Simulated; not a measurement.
Consider TiO₂ in the rutile structure (space group P4_2/mnm, No. 136; a = 4.597 Å, c = 2.954 Å). Axes: x, y, z lie along a, b, c of the conventional cell.

All numbers come from r2SCAN, PAW, 500 eV (without spin-orbit coupling), earlier PAW set.

Strains are applied to the cell and any free atomic positions relax; under biaxial strain the out-of-plane vector relaxes too.

One change was made to it. Results:

| quantity | base | after |
|---|---|---|
| electron mass | 0.58 mₑ along c, 1.2 mₑ across (at Γ) | 0.60 mₑ along c, 1.2 mₑ across (at Γ) |
| band gap | 2.22 eV | 2.24 eV |
| pressure (mean of the normal stresses, compression positive) | 0.00 GPa | 5.63 GPa |
| volume per atom | 10.41 Å³ | 10.13 Å³ |

**Question.** Which change produced these results?
(A) biaxial strain +0.63 %, plane normal [001], relaxed out of plane
(B) isotropic strain −2.43 %
(C) biaxial strain −2.05 %, plane normal [001], relaxed out of plane

**Answer.** C, biaxial strain −2.05 %, plane normal [001], relaxed out of plane. For comparison, the electron mass in the other runs: biaxial strain +0.63 %, plane normal [001], relaxed out of plane gives 0.58 mₑ out of plane, 1.2 mₑ in plane (at Γ); isotropic strain −2.43 % gives 0.53 mₑ along c, 1.1 mₑ across (at Γ).

Effective masses come from finite differences of ±0.01 Å⁻¹. Stability against distortions was not tested. The final runs are not spin-polarised.
